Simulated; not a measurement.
Take Y in the hcp (Mg type) structure (space group P6_3/mmc, No. 194; a = 3.656 Å, c = 5.679 Å) as the base. Axes: x lies along a and z along c of the hexagonal cell.

All numbers come from plane-wave PAW DFT at the PBE level (unnamed code 420 eV), no spin-orbit coupling.

Base values:

The shortest interatomic distance is 3.538 Å.

The change: a free-standing slab of 3 layers (3 atoms, 1 a layer) is cut normal to the z axis, with 15 Å of vacuum and the in-plane cell held at bulk.

Question: What happens to the excess energy per area of both faces, change of the spacing d12 from its bulk value of 2.839 Å and shortest interatomic distance?

Answer: The excess energy per area of both faces (slab less bulk energy over the cell's area: twice a surface energy) comes out as 1.98 J/m² (uncertain by up to 0.04 J/m²); the change of the spacing d12 from its bulk value of 2.839 Å is -2.5 %; the shortest interatomic distance decreases by 0.056 Å, from 3.538 Å to 3.482 Å.

The excess energy carries the mismatch between the slab's and the bulk's meshes. Stability against distortions was not tested. The final runs are not spin-polarised.
